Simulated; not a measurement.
Defect migration in monolayer 1H WS2: S vacancy, neutral cell. The step: one S atom jumps into the vacancy from a nearby S site; the atom moves 3.01 Å along (-0.95, 0.00, 0.00) of the unit cell; the moving atom starts with neighbours 2 S at 3.10; W at 2.40, W at 2.42, W at 2.44 Å and ends with 2 S at 3.10; W at 2.40, W at 2.42, W at 2.44 Å. A PBE band (plane-wave PAW, the Γ point alone, 48 host sites, 27 SCF runs with any check of the saddle's order, static, no finite-size correction) gives a forward barrier of 2.87 eV. The saddle point's order was not checked, and it lies on a symmetry element of the cell, where a band can be held. The charge state is imposed; whether it is stable for some Fermi level was not computed. Forms of the defect that were not tried may lie lower.

Single points at the band's start and saddle point can refine it. Rough cost of one point, in units of the band's mean SCF on the same machine:

| Level | Cost of one point |
|---|---|
| PBE, a 2×2×1 k-point mesh through Γ | about 6 |
| r2SCAN at 500 eV, the Γ point alone | about 6 |

Task: Which of these move the barrier by more than 0.1 eV, and how far does each move it?

Result: PBE, a 2×2×1 k-point mesh through Γ: -0.08 eV; r2SCAN at 500 eV, the Γ point alone: +0.26 eV. Each functional is compared with PBE at the same k-points.

The program is a code for electronic structure.
